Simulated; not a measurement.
Cell of (SrS)6/(AgBr)6 rock salt (001) superlattice on SrS, relaxed at this level with a, b, angles of the cell held:

```xyz
24
Lattice="4.2829 0.0000 0.0000 0.0000 4.2829 0.0000 0.0000 0.0000 34.9276" Properties=species:S:1:pos:R:3 pbc="T T T"
Sr     0.0000     0.0000    -0.0743
S      2.1414     2.1414    -0.0403
Sr     2.1414     2.1414     2.9696
S      0.0000     0.0000     2.9647
Sr     0.0000     0.0000     5.9930
S      2.1414     2.1414     5.9946
Sr     2.1414     2.1414     9.0235
S      0.0000     0.0000     9.0220
Sr     0.0000     0.0000    12.0470
S      2.1414     2.1414    12.0519
Sr     2.1414     2.1414    15.0908
S      0.0000     0.0000    15.0568
Ag     0.0000     0.0000    17.6284
Br     2.1414     2.1414    18.1033
Ag     2.1414     2.1414    20.8733
Br     0.0000     0.0000    20.6792
Ag     0.0000     0.0000    23.4862
Br     2.1414     2.1414    23.6208
Ag     2.1414     2.1414    26.4579
Br     0.0000     0.0000    26.3234
Ag     0.0000     0.0000    29.0709
Br     2.1414     2.1414    29.2650
Ag     2.1414     2.1414    32.3158
Br     0.0000     0.0000    31.8409
```

Level of theory: PBE (plane waves to 420 eV, PAW). Scalar-relativistic, without spin–orbit coupling. Its k-point mesh 6×6×1, Fermi–Dirac width 0.01 eV.

Task: Give the plane-averaged electrostatic potential energy of an electron along the normal (the smooth PAW potential), about its mean over the cell.

Result: 
```
z (Å) | V (eV)
    0.000 |  -11.81
    0.437 | ############ -4.29
    0.728 | ##################### 1.89
    1.164 | ########################### 5.40
    1.601 | ########################### 5.76
    1.892 | ########################## 4.71
    2.329 | ################# -0.96
    2.765 | ## -10.52
    3.056 |  -11.71
    3.493 | ############# -3.71
    3.929 | ######################## 3.90
    4.366 | ########################### 5.77
    4.657 | ########################### 5.67
    5.094 | ######################## 3.32
    5.530 | ########## -5.24
    5.821 | ## -10.94
    6.258 | #### -9.57
    6.694 | ################### 0.34
    6.986 | ######################### 4.14
    7.422 | ########################### 5.81
    7.859 | ########################## 5.14
    8.150 | ####################### 3.03
    8.586 | ######### -5.89
    9.023 |  -12.00
    9.314 | #### -9.09
    9.751 | #################### 0.85
   10.187 | ########################## 5.13
   10.624 | ########################### 5.80
   10.915 | ########################## 5.00
   11.351 | ################### 0.27
   11.788 | #### -9.64
   12.079 |  -11.95
   12.516 | ########### -5.13
   12.952 | ######################## 3.38
   13.243 | ########################### 5.29
   13.680 | ########################### 5.80
   14.117 | ######################## 3.89
   14.408 | ################## -0.28
   14.844 | ### -9.94
   15.281 | ## -10.68
   15.572 | ########### -4.62
   16.008 | ######################## 3.62
   16.445 | ########################### 5.72
   16.736 | ########################## 5.23
   17.173 | ##################### 1.84
   17.609 | ############ -3.97
   18.046 | ######### -5.91
   18.337 | ############## -3.15
   18.774 | ######################### 4.05
   19.210 | ############################## 7.41
   19.501 | ############################## 7.45
   19.938 | ######################### 4.30
   20.374 | ############# -3.73
   20.666 | ######## -6.53
   21.102 | ############ -4.01
   21.539 | ######################## 3.44
   21.830 | ############################ 6.32
   22.266 | ############################# 7.20
   22.703 | ######################### 4.54
   22.994 | ################## -0.20
   23.431 | ######### -6.44
   23.867 | ########### -5.00
   24.158 | ################## -0.03
   24.595 | ############################ 6.50
   25.031 | ############################## 7.54
   25.468 | ########################### 5.48
   25.759 | ################### 0.51
   26.196 | ######### -6.20
   26.632 | ########## -5.40
   26.923 | ################# -0.71
   27.360 | ########################### 5.73
   27.797 | ############################## 7.28
   28.088 | ############################ 6.49
   28.524 | ##################### 1.58
   28.961 | ########## -5.49
   29.252 | ######## -6.62
   29.688 | ################ -1.72
   30.125 | ########################### 5.84
   30.416 | ############################## 7.39
   30.853 | ############################# 7.05
   31.289 | ###################### 2.14
   31.726 | ########### -4.61
   32.017 | ######### -6.14
   32.454 | ############### -2.33
   32.890 | ####################### 2.94
   33.181 | ########################## 5.09
   33.618 | ########################### 5.47
   34.054 | ###################### 2.21
   34.345 | ############ -3.94
   34.782 |  -11.81
```
